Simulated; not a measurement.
Worked example: self-consistent single point of NiPtF6 (R-3, 8 atoms in the cell) in the unnamed code.

Method of the run: PBEsol, PAW files made with PBE (plane waves; the unnamed code).

The change in words: lattice scaled by 0.98. Reference geometry:
```yaml
crystal:
  lattice:
    - [2.45105, 1.41511, 4.54170]
    - [-2.45105, 1.41511, 4.54170]
    - [0.00000, -2.83022, 4.54170]
  atoms:
    - { symbol: Ni, position: [0.00000, 0.00000, 0.00000], spin: 2.0 }
    - { symbol: Pt, position: [0.50000, 0.50000, 0.50000] }
    - { symbol: F, position: [0.90388, 0.25259, 0.59311] }
    - { symbol: F, position: [0.09612, 0.74741, 0.40689] }
    - { symbol: F, position: [0.59311, 0.90388, 0.25259] }
    - { symbol: F, position: [0.40689, 0.09612, 0.74741] }
    - { symbol: F, position: [0.25259, 0.59311, 0.90388] }
    - { symbol: F, position: [0.74741, 0.40689, 0.09612] }
```
(The spins are starting values, not results.)

Reference input (self-consistent single point, DFT, PBEsol, plane waves, PAW files made with PBE): kpoints.mp_grid.grid = 4 4 4; hamiltonian.xc = pbesol; hamiltonian.pseudopotentials = {kind: paw} (the program's default PAW files); magnetization.spin_polarized = true; scf.occupations.method = fermi_dirac; scf.occupations.width = 0.02 eV. This run's input differs from it in these lines:

```diff
@@ -2,5 +2,5 @@
   lattice:
-    - [2.451045, 1.415111, 4.541700]
-    - [-2.451045, 1.415111, 4.541700]
-    - [0.000000, -2.830223, 4.541700]
+    - [2.402024, 1.386809, 4.450866]
+    - [-2.402024, 1.386809, 4.450866]
+    - [0.000000, -2.773619, 4.450866]
   atoms:
```

Log, with long lists cut:

```
SCF iter   1: F=—  HF=-22996.089418 eV  |F-HF|=—  |Δ(HF+E_count)|=         —  Δρ=2.78e-1 (↑1.02e-1 ↓2.78e-1)  dr2=9.91e1  dr2_m=8.04e0  M=0.050 μB ∫|m|=0.107 μB  β_m=0.30  ethr=3.10e-3  ⟨swp⟩=6.1  Hψ=5204  notcnv=0
Mixer restart at iter 1: flushing history
all-band conjugate gradients solve this SCF's bands
preconditioner: auto → Kerker (q_TF=auto, 2.669 Å⁻¹)
spin=Collinear: Kerker preconditioning applied to the charge; magnetization (m = ρ↑ − ρ↓) channel mixes plain (no charge-response kernel on spin).
   [... lines left out ...]
SCF iter  11: F=—  HF=-22987.926919 eV  |F-HF|=—  |Δ(HF+E_count)|=   6.57e-7  Δρ=4.13e-6 (↑2.63e-6 ↓4.13e-6)  dr2=3.97e-8  dr2_m=1.85e-9  M=2.000 μB ∫|m|=2.072 μB  β_m=0.98  ethr=7.69e-10  ⟨swp⟩=2.0  Hψ=1973  notcnv=0  defer=109
SCF iter  12: F=-22987.926919 eV  HF=-22987.926919 eV  |F-HF|=1.42e-9  |Δ(HF+E_count)|=   2.54e-8  Δρ=1.02e-6 (↑1.02e-6 ↓9.84e-7)  dr2=2.10e-9  dr2_m=2.53e-10  M=2.000 μB ∫|m|=2.072 μB  ethr=5.09e-11  ⟨swp⟩=9.4  Hψ=5414  notcnv=0
SCF 1 converged in 12 iterations: F = -22987.926919 eV  dr2 = 2.10e-9
Magnetization: 2.0000 μB (40.0000 up, 38.0000 down)
Absolute magnetization: 2.0738 μB (∫|ρ↑−ρ↓|, with the PAW one-centre terms)
Spin contamination: 0.0103 ħ² per cell (⟨S²⟩ above its minimum at these occupations)
Per-site moments (μB) at R_I (Å): [(1.565281032682839, 0.7992714396038355), (0.04886850293153847, 0.7916428062998571), (0.05068034501212632, 0.7916428062998575), (0.05068034501212631, 0.7916428062998572), (0.05068034501212632, 0.7916428062998575), [...]
Free energy (F): -22987.926919 eV
Internal energy: -22987.926919 eV  (E = F + TS)
E sigma→0 (E₀):  -22987.926919 eV
Fermi energy:    7.834233 eV
--- Forces (eV/Å), atoms counted from 1 ---
  atom   1  Ni     0.00000000     0.00000000    -0.00000000
   [... lines left out ...]
  atom   8  F      0.10991785     0.50392438    -0.28343448
--- Stress (GPa, compression-positive) ---
        9.128147       0.000014       0.000000
       -0.000014       9.128147      -0.000000
       -0.000000      -0.000000       9.288820
  P = ⅓ Tr σ = 9.1817 GPa (91.817 kbar)
  The stress holds the Pulay correction. Without it, at fixed plane waves, as pw.x and ABINIT print it: P = 8.6183 GPa
```

The run converged in 12 iterations. Against the reference run the free energy goes up by 17.1 meV/atom, the pressure goes from -0.78 to 9.18 GPa, the largest force goes from 0.095 to 0.589 eV/Å, the gap on the mesh goes from 0.979 to 1.075 eV and the size of the net moment stays at 0.25 μB/atom.

The starting cell comes from a database of computed structures (which also holds hypothetical and non-ambient phases and stackings), without a prior relaxation at this level. For this run, on top of that: lattice scaled by 0.98. Spin-orbit coupling is off. With one magnetic atom in the cell only a parallel order is possible. With a pressure of about 9 GPa the cell is away from its equilibrium volume at this level. The unnamed code's pressure includes its estimate of the finite-basis (Pulay) stress. Without the estimate this run gives 8.62 GPa.

Keys are those of the unnamed code.
